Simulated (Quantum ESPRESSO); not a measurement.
Worked example: self-consistent single point of Os (P6_3/mmc, 2 atoms in the cell) in Quantum ESPRESSO

Method: PBE, PSlibrary ultrasoft (PBE) pseudopotentials (plane waves; Quantum ESPRESSO).

Input as run:

```fortran
&control
  calculation = 'scf'
  prefix = 'os'
  outdir = './tmp'
  pseudo_dir = './'
  tprnfor = .true.
  tstress = .true.
/
&system
  ibrav = 4
  A = 2.710979683
  C = 4.270933000
  nat = 2
  ntyp = 1
  ecutwfc = 60
  ecutrho = 360
  occupations = 'smearing'
  smearing = 'gaussian'
  degauss = 0.019992
/
&electrons
  conv_thr = 1e-10
/
ATOMIC_SPECIES
Os   190.2300  Os.pbe-spn-rrkjus_psl.1.0.0.UPF
ATOMIC_POSITIONS alat
Os    0.000000000    0.577350269    0.393855128
Os    0.500000000    0.288675135    1.181565384
K_POINTS automatic
9 9 5  0 0 0
```

Output (repeated stretches shortened):

```
     G-vector sticks info
     --------------------
     sticks:   dense  smooth     PW     G-vecs:    dense   smooth      PW
     Sum         649     433    139                21145    11535    1937

     bravais-lattice index     =            4
     lattice parameter (alat)  =       5.1230  a.u.
     unit-cell volume          =     183.4436 (a.u.)^3
     number of atoms/cell      =            2
     number of atomic types    =            1
     number of electrons       =        32.00
     number of Kohn-Sham states=           20
     kinetic-energy cutoff     =      60.0000  Ry
     charge density cutoff     =     360.0000  Ry
     scf convergence threshold =      1.0E-10
     mixing beta               =       0.7000
     number of iterations used =            8  plain     mixing
     Exchange-correlation= PBE
                           (   1   4   3   4   0   0   0)

     crystal axes: (cart. coord. in units of alat)
               a(1) = (   1.000000   0.000000   0.000000 )
               a(2) = (  -0.500000   0.866025   0.000000 )
               a(3) = (   0.000000   0.000000   1.575421 )

     reciprocal axes: (cart. coord. in units 2 pi/alat)
               b(1) = (  1.000000  0.577350 -0.000000 )
               b(2) = (  0.000000  1.154701  0.000000 )
               b(3) = (  0.000000 -0.000000  0.634751 )

     ./Os.pbe-spn-rrkjus_psl.1.0.0.UPF
     Pseudo is Ultrasoft + core correction, Zval = 16.0
     Using radial grid of 1275 points,  6 beta functions with:
     Q(r) pseudized with 0 coefficients

     atomic species   valence    mass     pseudopotential
     Os               16.00   190.23000     Os( 1.00)

     24 Sym. Ops., with inversion, found (12 have fractional translation)

   Cartesian axes

     site n.     atom                  positions (alat units)
         1        Os     tau(   1) = (   0.0000000   0.5773503   0.3938551  )
         2        Os     tau(   2) = (   0.5000000   0.2886751   1.1815654  )

     number of k points=    36  Gaussian smearing, width (Ry)=  0.0200
                       cart. coord. in units 2pi/alat
        k(    1) = (   0.0000000   0.0000000   0.0000000), wk =   0.0049383
        k(    2) = (   0.0000000   0.0000000   0.1269502), wk =   0.0098765
        k(    3) = (   0.0000000   0.0000000   0.2539005), wk =   0.0098765
   [... 33 lines left out ...]

     Dense  grid:    21145 G-vectors     FFT dimensions: (  32,  32,  50)

     Smooth grid:    11535 G-vectors     FFT dimensions: (  25,  25,  40)

     Initial potential from superposition of free atoms

     starting charge      31.9995, renormalised to      32.0000

     Self-consistent Calculation

     iteration #  1     ecut=    60.00 Ry     beta= 0.70
     Davidson diagonalization with overlap
     ethr =  1.00E-02,  avg # of iterations =  3.1

     Threshold (ethr) on eigenvalues was too large:
     Diagonalizing with lowered threshold

     Davidson diagonalization with overlap
     ethr =  1.63E-04,  avg # of iterations =  2.4

     total energy              =    -398.79602884 Ry
     estimated scf accuracy    <       0.06030641 Ry

     iteration #  2     ecut=    60.00 Ry     beta= 0.70
     Davidson diagonalization with overlap
     ethr =  1.88E-04,  avg # of iterations =  2.0

     total energy              =    -398.81034617 Ry
     estimated scf accuracy    <       0.00540697 Ry

     iteration #  3     ecut=    60.00 Ry     beta= 0.70
     Davidson diagonalization with overlap
     ethr =  1.69E-05,  avg # of iterations =  2.0

     total energy              =    -398.81149702 Ry
     estimated scf accuracy    <       0.00011888 Ry

   [... 2 blocks of this kind left out ...]

     iteration #  6     ecut=    60.00 Ry     beta= 0.70
     Davidson diagonalization with overlap
     ethr =  1.42E-10,  avg # of iterations =  2.8

     total energy              =    -398.81150791 Ry
     estimated scf accuracy    <          8.3E-10 Ry

     iteration #  7     ecut=    60.00 Ry     beta= 0.70
     Davidson diagonalization with overlap
     ethr =  2.61E-12,  avg # of iterations =  2.8

     End of self-consistent calculation

          k = 0.0000 0.0000 0.0000 (  1459 PWs)   bands (ev):

   -59.5475 -59.4146 -19.5623 -18.5436 -18.5436 -18.3459 -18.3459 -18.2692
    16.0110  19.1442  24.0243  24.0243  24.3444  24.9172  24.9172  25.5783
    25.5783  27.2654  28.9952  28.9952

          k = 0.0000 0.0000 0.1270 (  1436 PWs)   bands (ev):

   -59.5349 -59.4273 -19.4458 -18.5249 -18.5249 -18.4004 -18.3649 -18.3649
    16.5199  19.2068  23.7885  23.7885  24.0546  24.6000  24.6000  25.8518
    26.2784  26.2784  29.0355  29.0355

   [... 34 blocks of this kind left out ...]

     the Fermi energy is    27.3767 ev

!    total energy              =    -398.81150791 Ry
     estimated scf accuracy    <          5.2E-11 Ry
     smearing contrib. (-TS)   =      -0.00278254 Ry
     internal energy E=F+TS    =    -398.80872538 Ry

     The total energy is F=E-TS. E is the sum of the following terms:
     one-electron contribution =     -38.17899728 Ry
     hartree contribution      =      43.51856780 Ry
     xc contribution           =     -76.31535323 Ry
     ewald contribution        =    -327.83294266 Ry

     convergence has been achieved in   7 iterations

     Forces acting on atoms (cartesian axes, Ry/au):

     atom    1 type  1   force =     0.00000000    0.00000000    0.00000000
     atom    2 type  1   force =     0.00000000   -0.00000000    0.00000000

     Total force =     0.000000     Total SCF correction =     0.000000

          total   stress  (Ry/bohr**3)                   (kbar)     P=      210.14
   0.00134328  -0.00000000   0.00000000          197.60       -0.00        0.00
  -0.00000000   0.00134328  -0.00000000           -0.00      197.60       -0.00
   0.00000000   0.00000000   0.00159886            0.00        0.00      235.20

   JOB DONE.
```

The run converged in 7 iterations.

The starting cell comes from a database of computed structures (which also holds hypothetical and non-ambient phases and stackings), without a prior relaxation at this level. Its lattice was rescaled by a random factor within 2.5 % of one. Spin polarisation is off. With a pressure of about 21 GPa the cell is away from its equilibrium volume at this level.
